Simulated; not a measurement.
Step by step: formation energy of Sn_Cu in Cu (fcc, Fm-3m)

Consider the formation energy of Sn_Cu in Cu (fcc, Fm-3m). Reaction: Sn (white tin) + 63 Cu (fcc) → cell A.

A: a supercell of 64 sites of Cu (fcc, Fm-3m) with Sn on a Cu site (12 Cu at 2.65 Å); spin state with PBE: run without spin.

The program with PAW potentials; structures come from PBE relaxations, nuclei static, no net charge. The program runs with its PAW set soft_1. Other levels take these structures. The lattices are those relaxed with PBE, so at other levels the solids can be strained, which adds to the spread. Larger cells are relaxed from a start prepared with the learned potential CHGNet, on a coarser mesh till forces fall under 0.03 eV/Å, which some starts already meet. A dispersion term (D3(BJ), or D4 for r2SCAN) was computed beside these levels and is taken off wherever the name lacks it. Space groups of crystals are read within 0.01 Å. Spin-orbit coupling is left out. Mesh and cell size may move defect energies by 0.1 eV or more. Cell A has symmetry Fm-3m within 0.02 Å and got no random move, so less symmetric positions, which may lie lower, weren't tried.

Total energies of the cells in eV, at zero smearing width. They compare only within one column; the weights balance every element.

```
cell            atoms  weight            PBE     PBE+D3(BJ)
--------------  -----  ------  -------------  -------------
A: Cu:Sn_Cu        64      +1  -423410.45323  -423447.60967
Sn (white tin)      2    −1/2   -12048.49725   -12049.24138
Cu (fcc)           64  −63/64  -424011.80683  -424048.68105
```

PBE: (-423410.45323) − 1/2 × (-12048.49725) − 63/64 × (-424011.80683) = 0.418 eV.

PBE+D3(BJ): (-423447.60967) − 1/2 × (-12049.24138) − 63/64 × (-424048.68105) = -0.069 eV.

What follows from the PBE value: With the reservoirs of the reaction as written, and without entropy terms or charged states, the share of sites that hold the defect in equilibrium is exp(−0.42 eV/k_BT) = 7.6×10^-3 at 1000 K.
